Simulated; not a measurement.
**A computed series for LiNbO2: carrier doping**

The reference is LiNbO$_{2}$ (space group P6_3/mmc, No. 194).

```
CELL_PARAMETERS angstrom
      2.89208     0.00000     0.00000
     -1.44604     2.50462     0.00000
      0.00000     0.00000    10.39264
ATOMIC_POSITIONS crystal
  Li 0.00000 0.00000 0.00000
  Li 0.00000 0.00000 0.50000
  Nb 0.33333 0.66667 0.75000
  Nb 0.66667 0.33333 0.25000
  O  0.33333 0.66667 0.12338
  O  0.66667 0.33333 0.87662
  O  0.66667 0.33333 0.62338
  O  0.33333 0.66667 0.37662
```

Carriers are added at fixed cell with a uniform background; the Fermi–Dirac width is that of 300 K.

Computed with PBEsol, no spin-orbit coupling.

Notes on the quantities. Fermi level from band edge: Fermi level relative to the doped band's edge (positive inside the band; to 0.05 eV).

```json
[
 {"hole density (10^21 cm⁻³)": "3", "Fermi level from band edge (eV)": "0.60"},
 {"hole density (10^21 cm⁻³)": "7", "Fermi level from band edge (eV)": "?"},
 {"hole density (10^21 cm⁻³)": "10", "Fermi level from band edge (eV)": "1.15"},
 {"hole density (10^21 cm⁻³)": "20", "Fermi level from band edge (eV)": "1.50"}
]
```

### Question
Fit E_F = C n^s, fitted as a line in log–log form (a parabolic band gives s = 2/3) to the rows shown and predict the withheld row.

### Answer
Least squares on the printed values gives C = 0.36 eV, s = 0.49 (largest residual 0.05 eV); this predicts 0.92 eV, and the run gives 0.95 eV, in agreement.

Charged cell with a jellium background: band edges are those of the host's band count, energies are not comparable with the neutral cell, and many-body gap narrowing is missing. No phonon test of stability was made.
